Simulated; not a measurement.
```
CELL_PARAMETERS angstrom
      0.00000     2.37024     2.20780
      2.37024     0.00000     2.20780
      2.37024     2.37024     0.00000
ATOMIC_POSITIONS crystal
  B  0.00000 0.00000 0.00000
  P  0.25000 0.25000 0.25000
```

These are PBE with spin-orbit coupling, rigid bands (plane waves, PAW) values and carry that method's errors. Condition of this run: biaxial stress in (001) of -16 GPa (compression positive) (the target of the relaxation). How the cell was made: cell and atoms relaxed with PBEsol, then loaded as said.

What conductivity effective mass do dilute electrons have at 300 K?

0.24 (x), 0.24 (y), 1.10 (z) mₑ.

And the band gap?

0.32 eV at this level; semilocal functionals usually fall short of the measured gap.

Rigid bands, one relaxation time for all states, no polarons. Geometry: cell and atoms relaxed with PBEsol.
